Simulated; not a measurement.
Here is the system:

```xyz
2
Lattice="0.0039 2.2716 2.2716 2.2716 0.0039 2.2716 2.2716 2.2716 0.0039" Properties=species:S:1:pos:R:3 pbc="T T T"
B      0.0003     0.0003     0.0003
P      1.1365     1.1365     1.1365
```

These are r2SCAN with spin-orbit coupling, rigid bands (plane waves, PAW) values and carry that method's errors. Condition of this run: uniaxial stress along [111] of -1 GPa (compression positive) (the target of the relaxation). How the cell was made: cell and atoms relaxed with r2SCAN, then loaded as said.

Problem. Predict the conductivity mass of dilute holes at 300 K along the cubic axis x (n e² τ/σ_xx), and say how the masses along and across [111] compare.

Solution. 0.40 mₑ along x, and the same along y and z. The stress makes σ_xy negative, so holes are heavier along [111] than across it.

Problem. What conductivity effective mass (n e² τ/σ_xx) do dilute electrons have along x at 300 K?

Solution. 0.32 mₑ.

Problem. And the band gap?

Solution. 1.39 eV at this level; semilocal functionals usually fall short of the measured gap.

Rigid bands, one relaxation time for all states, no polarons.
